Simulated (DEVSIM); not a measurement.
# In0.49Ga0.51P p-i-n diode

System: In0.49Ga0.51P p-i-n diode, at 250 K.

```
layer (left to right)       material  thickness (μm)  Nd (cm⁻³)  Na (cm⁻³)   τn (s)   τp (s)
---------------------  -------------  --------------  ---------  ---------  -------  -------
1                      In0.49Ga0.51P           0.390          -     1.3e18  5.8e-10  5.8e-10
2                      In0.49Ga0.51P            20.0     6.2e12          -  5.8e-10  5.8e-10
3                      In0.49Ga0.51P            4.50     1.2e17          -  5.8e-10  5.8e-10
```

Left contact: ohmic. Right contact: ohmic. Voltage is applied to the left contact. Recombination: SRH at mid-gap, radiative. Mobility is constant in doping.

This is a model device: material constants are rounded textbook-type values typed into the input, and sizes, dopings and lifetimes were drawn at random. Values at 300 K; Nc and Nv go as T^1.5, mobilities as T to minus their exponent, the gap by Varshni's rule with the affinity fixed.

| parameter | In0.49Ga0.51P |
|---|---|
| gap (eV) | 1.89 |
| affinity (eV) | 4 |
| permittivity | 11.8 |
| Nc (cm⁻³) | 9e17 |
| Nv (cm⁻³) | 1.3e19 |
| μn (cm²/Vs) | 1500 |
| μp (cm²/Vs) | 80 |
| T exponent of μn | 1.66 |
| T exponent of μp | 2 |
| B (cm³/s) | 1e-10 |
| Varshni α (eV/K) | 0.0005 |
| Varshni β (K) | 250 |

Simulated with DEVSIM: 1D drift-diffusion, Boltzmann statistics, complete ionisation; no tunnelling, impact ionisation, image-force lowering or self-heating.

```json
{
  "potential_step_across_the_device_at_zero_bias": "1.828 V",
  "Dark forward voltage at 1 A/cm²": "2.120 V"
}
```

Small-signal capacitance in reverse bias (quasi-static):

```json
[
 {"V (V)": "-0.4", "C (nF/cm²)": "0.581"},
 {"V (V)": "-1", "C (nF/cm²)": "0.553"},
 {"V (V)": "-2", "C (nF/cm²)": "0.539"},
 {"V (V)": "-3", "C (nF/cm²)": "0.533"},
 {"V (V)": "-4", "C (nF/cm²)": "0.531"},
 {"V (V)": "-6", "C (nF/cm²)": "0.528"},
 {"V (V)": "-8", "C (nF/cm²)": "0.526"},
 {"V (V)": "-10", "C (nF/cm²)": "0.526"},
 {"V (V)": "-13", "C (nF/cm²)": "0.525"},
 {"V (V)": "-16", "C (nF/cm²)": "0.524"},
 {"V (V)": "-20", "C (nF/cm²)": "0.524"}
]
```

Dark reverse current:

```tsv
V (V)	J (A/cm²)
-2.00	-1.2e-14
-3.00	-1.5e-14
-4.00	-1.7e-14
-6.00	-2.0e-14
-8.00	-2.3e-14
-10.00	-2.4e-14
-13.00	-2.6e-14
-16.00	-2.8e-14
-20.00	-3.0e-14
```
